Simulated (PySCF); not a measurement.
PySCF 2.14.0, TPSSH/def2-svp, df: Sn(Cl)2(Br)(Me) ([CH3][Sn]([Cl])([Cl])[Br]), 8 atoms. The geometry is a generated start, not checked to be a minimum at this level.

| Property | Result |
|---|---|
| task | energy |
| method | tpssh |
| basis | def2-svp |
| two-electron scheme | density fitting |
| mol.max_memory | 3000 MB |
| mf.max_cycle | 100 |
| mf.init_guess | minao (default) |
| mf.DIIS | CDIIS (default) |
| mf.diis_space | 8 (default) |
| mf.conv_tol | 1e-09 (default) |
| mf.grids.level | 3 (default) |
| effective core potentials | those of the basis set, past Kr |
| basis functions | 123 |
| grid points | 123688 |

```xyz
8

C     -1.3108    -0.1716     0.1210
Sn     0.8801     0.1227    -0.1308
Cl     1.8467    -1.4296    -1.5758
Cl     1.4200     2.2333    -0.9592
Br     2.0546    -0.1121     2.0803
H     -1.4598    -1.0879     0.6793
H     -1.6965     0.6860     0.6579
H     -1.7343    -0.2410    -0.8727
```

One run each on 2 threads, 1 BLAS thread. Values of level_shift (Hartree) tried: 0 (default), 0.1, 0.3, 1.

How does the count of Fock builds change with level_shift (Hartree), and where is it least?

Fewest Fock builds, within one of each other: 0 (default) with 14, 0.1 with 13. The count rises to 49 at 1. All converge to one solution.

| level_shift (Hartree) | Fock builds | end |
|---|---|---|
| 0 (default) | 14 | same solution |
| 0.1 | 13 | same solution |
| 0.3 | 18 | same solution |
| 1 | 49 | same solution |
